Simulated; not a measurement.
**A computed series for IrO2: element substitutions**

Base system: IrO₂ in the rutile structure (space group P4_2/mnm, No. 136; a = 4.472 Å, c = 3.154 Å).

Each row replaces one element on all its sites; cell and atoms are relaxed.

Calculations: PBEsol/PAW, spin-orbit coupling left out, earlier PAW set.

```tsv
variant	c/a ratio	density
base	0.705	11.81 g/cm³
Ir → Os	[?]	[?]
O → Se	0.697	9.51 g/cm³
O → Cl	0.676	7.66 g/cm³
```

**Question.** Complete the table.

**Answer.** 
- Ir → Os, c/a ratio: 0.714
- Ir → Os, density: 11.69 g/cm³

No phonon test of stability was made. As relaxed here, IrSe2 is a hypothetical phase, not in the database extracts checked. For IrCl2 in this form, whether it has been made was not checked. No Hubbard U is applied, and correlation can decide whether such a compound is a metal. The final runs are not spin-polarised. IrSe2 and IrCl2 have a high density of states at the Fermi level and may be magnetic at this level.
